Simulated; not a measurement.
How the band gap of rock-salt LaN moves with the method

No measured value is used here.

```tsv
level (code)	value (eV)	cell (Å³/atom)
LDA	0.00	17.73
PBEsol	0.00	18.10
r²SCAN	0.20	18.66
r²SCAN+rVV10	0.12	18.49
```

Computed values are for a static lattice. Spin–orbit coupling is included only where a level's name says +SOC; with heavier elements it mostly lowers gaps and can invert bands. A gap of zero means that the bands touch or overlap; how far they overlap is not shown.  Each level is taken at its own relaxed cell. Cutoffs differ between the levels. The program's density-functional and Hartree–Fock values are scalar-relativistic unless marked +SOC, with PAW data made under PBE.

The program is a quantum-chemistry and plane-wave code.
